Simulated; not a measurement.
Start from Bi₂Se₃ in the Bi2Te3 type structure (space group R-3m, No. 166; a = 4.145 Å, c = 29.266 Å (hexagonal axes)).

Computed with r2SCAN+rVV10/PAW, scalar-relativistic without spin-orbit coupling.

Base values:

| Item | Value |
|---|---|
| Volume per atom | 29.02 Å³ |
| Valence-band top at Γ | 0.00, -1.23, -1.23 eV |
| Electron mass | 0.45 mₑ along c, 0.11 mₑ across (at Γ) |
| Hole mass | 0.38 mₑ along c, 0.24 mₑ across (at Γ) |

The change: cell and atoms relaxed at a pressure of 5 GPa.

Question: Estimate the effect on the volume per atom, valence-band top at Γ, electron mass, hole mass and mean gap deformation potential ΔEg/Δln V.

Answer: The volume per atom decreases by 2.756 Å³ (29.02 Å³ → 26.27 Å³); the valence-band top at Γ (three highest levels, from the VBM) becomes 0.00, -1.65, -1.65 eV (base: 0.00, -1.23, -1.23 eV); the electron mass changes from 0.45 mₑ along c, 0.11 mₑ across (at Γ) to 0.13 mₑ along c, 0.11 mₑ across (at Γ); the hole mass becomes 0.12 mₑ along c, 0.086 mₑ across (at Γ) (base: 0.38 mₑ along c, 0.24 mₑ across (at Γ)); the mean gap deformation potential ΔEg/Δln V amounts to +3.1 eV.

Spin-orbit coupling, missing from these runs, inverts the band edges of Bi₂Se₃ at Γ and makes it a topological insulator. The levels, masses and gap deformation potential here are those of the uninverted scalar-relativistic bands and don't carry over to the real material. Load acts through the strain it causes; cell and atoms are relaxed under it. Effective masses come from finite differences of ±0.01 Å⁻¹. No phonon test of stability was made. No other phases were tried under pressure.
